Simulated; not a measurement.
**A computed series for TaN: element substitutions**

The parent structure is TaN in the rock salt structure (space group Fm-3m, No. 225; a = 4.3756 Å).

Each row replaces one element on all its sites; cell and atoms are relaxed.

Levels (PAW): PBEsol (420 eV, no spin-orbit coupling); r2SCAN (500 eV, spin-orbit coupling left out).

Pressures by level, all at the geometries relaxed with PBEsol:

```json
[
 {"case": "base", "PBEsol": "0.0 GPa", "r2SCAN": "5.1 GPa"},
 {"case": "Ta → W", "PBEsol": "0.0 GPa", "r2SCAN": "5.9 GPa"},
 {"case": "Ta → Nb", "PBEsol": "0.0 GPa", "r2SCAN": "7.2 GPa"}
]
```

Single points use the geometry relaxed with PBEsol. Their cutoffs differ, which shifts pressures a little. Stability against distortions was not tested. The final runs are not spin-polarised. An odd electron count without spin: WN. This is not the structure that TaN has at room temperature and ambient pressure.
